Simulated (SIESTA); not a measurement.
A self-consistent single point of a (110) slab of CsBr (cut from a parent of space group no. 221; 8 atoms in the cell) with SIESTA.

Computed with GGA PBE, numerical atomic orbitals DZP, PseudoDojo PBE standard norm-conserving potentials (rewritten from UPF to PSML) in SIESTA.

```xyz
8
Lattice="4.2686 0.0000 0.0000 0.0000 6.0366 0.0000 0.0000 0.0000 23.0549" Properties=species:S:1:pos:R:3 pbc="T T T"
Cs     0.0000     3.0183     7.0000
Br     2.1343     0.0000     7.0000
Cs     0.0000     0.0000    10.0183
Br     2.1343     3.0183    10.0183
Cs     0.0000     3.0183    13.0366
Br     2.1343     0.0000    13.0366
Cs     0.0000     0.0000    16.0549
Br     2.1343     3.0183    16.0549
```

Reference input (self-consistent single point, DFT, GGA PBE, numerical atomic orbitals DZP, PseudoDojo PBE standard norm-conserving potentials (rewritten from UPF to PSML)): XC.functional = GGA; XC.authors = PBE; potentials = PseudoDojo PBE standard; PAO.BasisSize = DZP; PAO.EnergyShift = 0.01 Ry; MeshCutoff = 300 Ry; kgrid.MonkhorstPack = 5 4 1; OccupationFunction = FD; ElectronicTemperature = 0.02 eV; MaxSCFIterations = 150; SCF.Mixer.Method = Pulay; SCF.Mixer.Weight = 0.1. This run's input differs from it in these lines:

```diff
@@ -34,4 +34,4 @@
 %block kgrid.MonkhorstPack
-    5   0   0  0.0
-    0   4   0  0.0
+   12   0   0  0.0
+    0   9   0  0.0
     0   0   1  0.0
```

The program printed (abridged):

```
        iscf     Eharris(eV)        E_KS(eV)     FreeEng(eV)     dDmax    Ef(eV) dHmax(eV)
   scf:    1    -4265.710810    -4262.650331    -4262.650331  0.589480 -4.668479  3.344932
   scf:    2    -4263.370021    -4263.017931    -4263.017931  0.023316 -4.802059  2.729961
   scf:    3    -4264.205917    -4263.790230    -4263.790230  0.092349 -2.257612  0.405457
   scf:    4    -4263.802211    -4263.796631    -4263.796631  0.006770 -2.267350  0.352818
   scf:    5    -4263.825056    -4263.812289    -4263.812289  0.017514 -2.472748  0.088300
   [... 4 lines left out ...]
   scf:   10    -4263.813982    -4263.813988    -4263.813988  0.000366 -2.503381  0.005420
   scf:   11    -4263.813993    -4263.813991    -4263.813991  0.000204 -2.506130  0.000295
   scf:   12    -4263.813991    -4263.813991    -4263.813991  0.000018 -2.506242  0.000121
   scf:   13    -4263.813991    -4263.813991    -4263.813991  0.000006 -2.506309  0.000007
SCF Convergence by DM+H criterion
max |DM_out - DM_in|         :     0.0000062408
max |H_out - H_in|      (eV) :     0.0000066495
SCF cycle converged after 13 iterations

Using DM_out to compute the final energy and forces

siesta: E_KS(eV) =            -4263.8140

siesta: E_KS - E_eggbox =     -4263.8140

siesta: Atomic forces (eV/Ang):
     1   -0.000000    0.000000   -0.107184
     2   -0.000000   -0.000000   -0.139000
     3    0.000000   -0.000000    0.026602
     4   -0.000000    0.000000   -0.016281
     5   -0.000000    0.000000   -0.026602
     6    0.000000   -0.000000    0.016281
     7    0.000000   -0.000000    0.107184
     8    0.000000    0.000000    0.139000
   Tot   -0.000000    0.000000   -0.000000
   Max    0.139000
   Res    0.051464    sqrt( Sum f_i^2 / 3N )
   Max    0.139000    constrained

   [... lines left out ...]
siesta: FreeEng =     -4263.813991
   [... lines left out ...]

siesta: Cell volume =        594.071606 Ang**3

siesta: Pressure (static):
siesta:                Solid            Molecule  Units
siesta:           0.00003045          0.00001702  Ry/Bohr**3
siesta:           0.00279587          0.00156257  eV/Ang**3
siesta:           4.47947989          2.50350872  kBar

siesta: Electric dipole (a.u.)  =    0.000000    0.000000    0.000000
siesta: Electric dipole (Debye) =    0.000000    0.000000    0.000000
```

The run converged in 13 iterations. Against the reference run the free energy rises by 1.3 meV/atom, the largest force hardly changes (0.142 to 0.139 eV/Å) and the gap on the mesh hardly changes (3.601 to 3.600 eV).

The starting cell has typed, rounded lattice constants, without a prior relaxation at this level. The slab is cut from that crystal, and its faces are unrelaxed. Its lattice was rescaled by up to half a per cent. Spin polarisation is off, which suits this closed-shell ionic slab; a gap of a slab can lie between surface states. Values carry the incompleteness of an atom-centred basis. The basis of the alkali or alkaline-earth atoms may lack their empty d shell, which can raise the gap.

Cost on one core of a shared machine: roughly 80 s.
